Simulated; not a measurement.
Here is the system:

```xyz
2
Lattice="0.0000 2.2400 2.2601 2.2601 0.0000 2.2601 2.2601 2.2400 0.0000" Properties=species:S:1:pos:R:3 pbc="T T T"
P      3.3902     3.3600     3.3902
B      0.0000     0.0000     0.0000
```

No spin polarisation.

Method: PBEsol/PAW, no spin-orbit coupling. k-mesh 13×13×13 (Γ-centred); smearing 0.05 eV (Fermi–Dirac).

Predict the smallest direct gap.

3.30 eV.

What stress (xx, yy, zz, yz, xz, xy; compression positive) does the calculation give?

(0.75, 3.11, 0.75, 0.00, 0.00, 0.00) GPa.

The cells carry an imposed strain or load. No phonon test of stability was made. The cell was made from BP in the zinc blende structure (space group F-43m, No. 216) by this change: uniaxial strain ε_yy = −0.89 %.
